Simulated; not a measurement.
System: antifluorite Na2O. Method: B3LYP (VWN-RPA form) (PAW).

Run with plane-wave cutoff 460 eV, 8×8×8 k mesh, Fermi–Dirac smearing 0.01 eV, scalar-relativistic PAW data made under PBE.

Pressure at four volumes; x = ln(V/14.105 Å³). One pressure is withheld.

| V (Å³/atom) | x | P (GPa) |
|---|---|---|
| 13.379 | -0.0528 | 2.92 |
| 14.105 | 0.0000 | -0.07 |
| 14.435 | 0.0231 | -1.19 |
| 14.787 | 0.0472 | ? |

Question: Pass a parabola P(x) through the three rows shown, estimate the bulk modulus and its pressure derivative near zero pressure, and predict the withheld pressure.

Answer: Slopes between the rows: (-0.07 − (2.92))/(0.0000 − (-0.0528)) = -56.63 and (-1.19 − (-0.07))/(0.0231 − (0.0000)) = -48.48 GPa. Their difference over the span 0.0759 is c = 8.15/0.0759 = 107.4 GPa, so P(x) = 2.92 + (-56.63)(x − (-0.0528)) + 107.4 (x − (-0.0528))(x − (0.0000)). At the middle row B = −dP/dx = −[-56.63 + 107.4 × 0.0528] = 51.0 GPa, and B′ = dB/dP = 2c/B = 4.2. At x = 0.0472 the parabola gives -2.24 GPa; the run gives -2.23 GPa. The Birch–Murnaghan fit to the energies at all volumes has B0 = 50.9 GPa and B′ = 4.4.
